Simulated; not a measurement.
# A computed series for HfS2: response to strain

The reference is HfS2 in the CdI2 type structure (space group P-3m1, No. 164; a = 3.547 Å, c = 5.577 Å; layered, stacked along the Cartesian z axis). Axes: x lies along a and z along c of the hexagonal cell.

Strains are applied to the cell and any free atomic positions relax; under biaxial strain the out-of-plane vector relaxes too.

Level of theory: PBEsol-D3(BJ) (PAW, spin-orbit coupling left out).

| biaxial strain, plane normal [001], relaxed out of plane (%) | out-of-plane strain (%) |
|---|---|
| 0 | 0.00 |
| 0.5 | -0.18 |
| 1 | -0.36 |
| 1.5 | ? |
| 2 | -0.74 |
| 2.5 | -0.95 |
| 3 | -1.16 |

Task: Fit ε⊥ = −νε + γε² (strains in %) to the rows shown and predict the withheld row.

Result: Least squares on the printed values gives ν = 0.34 (the biaxial Poisson response) and γ = -0.014 (largest residual 0.00 %); this predicts -0.55 %, and the run gives -0.55 %, in agreement.

No phonon test of stability was made.
